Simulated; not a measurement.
We consider cubic perovskite RbCaF3 (cubic form, which distorts at low temperature), described by rVV10 (PAW).

Numerical settings: plane-wave cutoff 520 eV, 8×8×8 k mesh, Fermi–Dirac smearing 0.01 eV, scalar-relativistic PAW data made under PBE.

Pressure at four volumes; x = ln(V/17.808 Å³). One pressure is withheld.

```json
[
 {"V (Å³/atom)": "16.739", "x": "-0.0619", "P (GPa)": "3.88"},
 {"V (Å³/atom)": "17.808", "x": "0.0000", "P (GPa)": "0.00"},
 {"V (Å³/atom)": "18.520", "x": "0.0392", "P (GPa)": "-1.94"},
 {"V (Å³/atom)": "18.876", "x": "0.0582", "P (GPa)": "?"}
]
```

Q: Pass a parabola P(x) through the three rows shown, estimate the bulk modulus and its pressure derivative near zero pressure, and predict the withheld pressure.

A: Slopes between the rows: (0.00 − (3.88))/(0.0000 − (-0.0619)) = -62.68 and (-1.94 − (0.00))/(0.0392 − (0.0000)) = -49.49 GPa. Their difference over the span 0.1011 is c = 13.19/0.1011 = 130.5 GPa, so P(x) = 3.88 + (-62.68)(x − (-0.0619)) + 130.5 (x − (-0.0619))(x − (0.0000)). At the middle row B = −dP/dx = −[-62.68 + 130.5 × 0.0619] = 54.6 GPa, and B′ = dB/dP = 2c/B = 4.8. At x = 0.0582 the parabola gives -2.74 GPa; the run gives -2.76 GPa. The Birch–Murnaghan fit to the energies at all volumes has B0 = 54.3 GPa and B′ = 4.7.

Note: the relaxation could not lower the start's symmetry, so the cell can be a saddle point above a distorted one.
